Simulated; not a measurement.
Input:

End structure of the (100) surface of silicon, 1x1 canted dihydride (bottom of the slab: dihydride, held):

```xyz
12
Lattice="3.8679 0.0000 0.0000 0.0000 3.8679 0.0000 0.0000 0.0000 28.0000" Properties=species:S:1:pos:R:3 pbc="T T T"
Si     1.9339     0.0000     8.9696
Si     1.9339     1.9339    10.3371
Si     0.0009     1.9339    11.7004
Si     0.0005     0.0000    13.0656
Si     1.9353     0.0000    14.4314
Si     1.9779     1.9339    15.7966
Si     0.0486     1.9339    17.1611
Si    -0.2997     0.0000    18.4516
H      3.0709     0.0000     8.0221
H      0.7970     0.0000     8.0221
H      0.2712     0.0000    19.8348
H      2.0786     0.0000    18.6523
```

Slab: 12 atoms, 12.0 Å thick at the start with caps and adatoms (thin: gaps and levels are the slab's own); k 4x4x1, smearing 0.025 eV, dipole-corrected; single point; on the structure that PBE left under its start's symmetry; no spin, no spin-orbit, no U. In PBE it is, or lies within 0.01 eV a 1x1 cell of, the lowest of the 2 structures of its composition computed so far; subsurface sites and larger cells were not tried.

Give the highest filled level below the top vacuum level at the level the program with HSE06, at the PBE geometry.

5.35 eV

Give the gap of the slab on its k-mesh at the level HSE06, at the PBE geometry.

1.81 eV
